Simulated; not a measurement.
Consider the following.

End structure of the (001) surface of tetragonal SrTiO3 in its 1x1 cell (cut with top plane 2 O + 2 Sr, bottom plane 2 O + 2 Sr), relaxed from an ideal cut (the real face may reconstruct), outermost plane spacing 1.97 Å in the ideal cut (one of several cuts of this face), with 2 Sr, 2 O a cell over the bulk's ratio:

```yaml
crystal:
  lattice:
    - [5.55530, 0.00000, 0.00000]
    - [0.00000, 5.55530, 0.00000]
    - [0.00000, 0.00000, 28.00000]
  atoms:
    - { symbol: O, position: [0.50000, 0.50000, 0.28825] }
    - { symbol: O, position: [0.00000, 0.00000, 0.28825] }
    - { symbol: Sr, position: [0.50000, 0.00000, 0.29535] }
    - { symbol: Sr, position: [0.00000, 0.50000, 0.29535] }
    - { symbol: O, position: [0.72942, 0.22942, 0.35840] }
    - { symbol: O, position: [0.77058, 0.72942, 0.35840] }
    - { symbol: O, position: [0.22942, 0.27058, 0.35840] }
    - { symbol: O, position: [0.27058, 0.77058, 0.35840] }
    - { symbol: Ti, position: [0.50000, 0.50000, 0.35688] }
    - { symbol: Ti, position: [0.00000, 0.00000, 0.35688] }
    - { symbol: O, position: [0.00000, 0.00000, 0.42952] }
    - { symbol: O, position: [0.50000, 0.50000, 0.42952] }
    - { symbol: Sr, position: [0.00000, 0.50000, 0.43091] }
    - { symbol: Sr, position: [0.50000, 0.00000, 0.43091] }
    - { symbol: O, position: [0.22964, 0.72964, 0.50000] }
    - { symbol: O, position: [0.27036, 0.22964, 0.50000] }
    - { symbol: O, position: [0.72964, 0.77036, 0.50000] }
    - { symbol: O, position: [0.77036, 0.27036, 0.50000] }
    - { symbol: Ti, position: [0.00000, 0.00000, 0.50000] }
    - { symbol: Ti, position: [0.50000, 0.50000, 0.50000] }
    - { symbol: O, position: [0.50000, 0.50000, 0.57048] }
    - { symbol: O, position: [0.00000, 0.00000, 0.57048] }
    - { symbol: Sr, position: [0.50000, 0.00000, 0.56909] }
    - { symbol: Sr, position: [0.00000, 0.50000, 0.56909] }
    - { symbol: O, position: [0.72942, 0.22942, 0.64160] }
    - { symbol: O, position: [0.77058, 0.72942, 0.64160] }
    - { symbol: O, position: [0.22942, 0.27058, 0.64160] }
    - { symbol: O, position: [0.27058, 0.77058, 0.64160] }
    - { symbol: Ti, position: [0.50000, 0.50000, 0.64312] }
    - { symbol: Ti, position: [0.00000, 0.00000, 0.64312] }
    - { symbol: O, position: [0.00000, 0.00000, 0.71175] }
    - { symbol: O, position: [0.50000, 0.50000, 0.71175] }
    - { symbol: Sr, position: [0.00000, 0.50000, 0.70465] }
    - { symbol: Sr, position: [0.50000, 0.00000, 0.70465] }
```

Set-up: 34 atoms, O20Sr8Ti6, 11.8 Å thick at the start; mesh 3x3x1; 0.025 eV smearing; dipole correction on; single point; on the structure that PBE left under its start's symmetry; no spin, no spin-orbit, no U.

Task: What ionisation potential (bulk valence edge below the top vacuum level) does the program with HSE06, at the PBE geometry give?

Result: 4.77 eV
